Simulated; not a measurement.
Starting geometry of a relaxation of a model of amorphous Hf₂₀Al₂₀O₇₀, as a machine-learned potential (CHGNet) left it. It is a model cell: composition and starting density were chosen by hand, and all elements were melted together.

```
Al2Hf2O7
1.0
   10.89151     0.00000     0.00000
    0.00000    10.89151     0.00000
    0.00000     0.00000    10.89151
Hf Al O
20 20 70
Direct
  0.69385   0.91120   0.12255
  0.14630   0.64864   0.91051
  0.15636   0.29778   0.92706
  0.86087   0.95196   0.60713
  0.37451   0.93319   0.60777
  0.39140   0.09518   0.06418
  0.31820   0.45350   0.35882
  0.08586   0.92230   0.38513
  0.82027   0.15385   0.37127
  0.41731   0.42047   0.02515
  0.87330   0.42155   0.91092
  0.17065   0.18104   0.25354
  0.64507   0.43964   0.72528
  0.45290   0.66221   0.77944
  0.74962   0.13379   0.88392
  0.53210   0.68766   0.22018
  0.98044   0.37193   0.59681
  0.96730   0.39883   0.24598
  0.91042   0.66323   0.42781
  0.59254   0.18340   0.57281
  0.42490   0.18229   0.79181
  0.11618   0.83773   0.65739
  0.64759   0.61409   0.98384
  0.86325   0.65476   0.76234
  0.93654   0.07480   0.13282
  0.67763   0.68112   0.54667
  0.57815   0.89920   0.43605
  0.93213   0.88000   0.92049
  0.21511   0.95489   0.88825
  0.97789   0.72073   0.15975
  0.32413   0.38743   0.66890
  0.50728   0.24761   0.27956
  0.53847   0.90671   0.86563
  0.02689   0.12576   0.75576
  0.66182   0.43263   0.39786
  0.22452   0.18468   0.54986
  0.31010   0.73632   0.41028
  0.25323   0.81305   0.13607
  0.70739   0.34388   0.11953
  0.18412   0.57771   0.60910
  0.14574   0.10220   0.86577
  0.03416   0.97664   0.67470
  0.99281   0.28193   0.83816
  0.48602   0.32071   0.68574
  0.91195   0.29774   0.43877
  0.93158   0.01937   0.44168
  0.28230   0.28819   0.79077
  0.82684   0.65235   0.60235
  0.41221   0.61717   0.34257
  0.58787   0.12056   0.75112
  0.50177   0.38995   0.36715
  0.75171   0.09916   0.54423
  0.74887   0.47800   0.03936
  0.78813   0.22405   0.04474
  0.55236   0.30472   0.13448
  0.63185   0.18645   0.36498
  0.54230   0.02015   0.11720
  0.07927   0.20652   0.61989
  0.85565   0.44041   0.70926
  0.44478   0.81035   0.47311
  0.96720   0.58555   0.87587
  0.41128   0.01950   0.88122
  0.91301   0.03612   0.97494
  0.30995   0.70667   0.87911
  0.97415   0.79641   0.30324
  0.08919   0.84167   0.90014
  0.22998   0.82423   0.29562
  0.13109   0.70383   0.09408
  0.29890   0.32813   0.51076
  0.14202   0.43303   0.66153
  0.70298   0.84278   0.52708
  0.99764   0.51977   0.48078
  0.99902   0.39319   0.06102
  0.22208   0.60049   0.45329
  0.49681   0.84879   0.71619
  0.98837   0.80929   0.52937
  0.56137   0.74559   0.90880
  0.57865   0.60218   0.64119
  0.69920   0.59869   0.40159
  0.26408   0.95046   0.04819
  0.73487   0.58209   0.83888
  0.52996   0.55119   0.09151
  0.68255   0.72438   0.10818
  0.23564   0.47228   0.95075
  0.34459   0.11630   0.64217
  0.71667   0.31550   0.84208
  0.96391   0.20791   0.22831
  0.40479   0.76649   0.13543
  0.80510   0.02492   0.21836
  0.51140   0.03097   0.50170
  0.21262   0.20662   0.07579
  0.32912   0.42649   0.18235
  0.11155   0.68222   0.70794
  0.25044   0.89881   0.73958
  0.51141   0.50117   0.86244
  0.13968   0.35788   0.31016
  0.33804   0.55145   0.66882
  0.67411   0.36520   0.54761
  0.21965   0.84901   0.52067
  0.36809   0.16682   0.24996
  0.76337   0.37752   0.27351
  0.61245   0.85405   0.28736
  0.93772   0.58249   0.24265
  0.67612   0.96565   0.93212
  0.07571   0.01503   0.21336
  0.88878   0.81290   0.06178
  0.18948   0.09098   0.42046
  0.86160   0.09167   0.74724
  0.43381   0.24238   0.95173
  0.86177   0.82190   0.78120
```

All values below come from PBE, scalar-relativistic without spin-orbit coupling (plane waves to 420 eV, PAW). Sampling: the zone centre alone; Fermi-Dirac width 0.02 eV; no spin polarisation. The cell may change its volume and shape.

Neighbours within Hf-Hf 3.34 Å, Hf-Al 3.00 Å, Hf-O 2.76 Å, Al-Al 2.66 Å, Al-O 2.38 Å, O-O 1.58 Å count as bonded. Two cations that share two anions don't count as bonded, nor two that share one unless they lie closer than Hf-Hf 3.25 Å, Hf-Al 2.92 Å, Al-Al 2.59 Å.

What does the relaxation do?

The energy falls by 11 meV/atom in 18 steps, and the largest force component goes from 0.55 to 0.018 eV/Å. The calculation finished and met its thresholds. The volume changes by +1.8 %, to 1315.2 Å³ (the energy change holds a step of up to some meV/atom where a fresh plane-wave basis is taken at the new cell). Stress components of up to 0.0 GPa stay. Mean coordination at one set of cut-offs (metal atoms count anions alone where O, N, F or Cl are present): Hf 6.20 to 6.25, Al 4.45 to 4.50, O 3.04 to 3.07.

Which 6 atoms move most, and how (Å, apart from the cell's own change and a common shift)?


| atom | dx | dy | dz |
|---|---|---|---|
| Hf18 | -0.05 | 0.05 | 0.71 |
| O73 | 0.24 | -0.05 | -0.53 |
| Al25 | -0.22 | 0.34 | -0.04 |
| O43 | 0.03 | 0.06 | -0.38 |
| O72 | -0.22 | -0.13 | -0.09 |
| O87 | 0.03 | 0.25 | 0.02 |
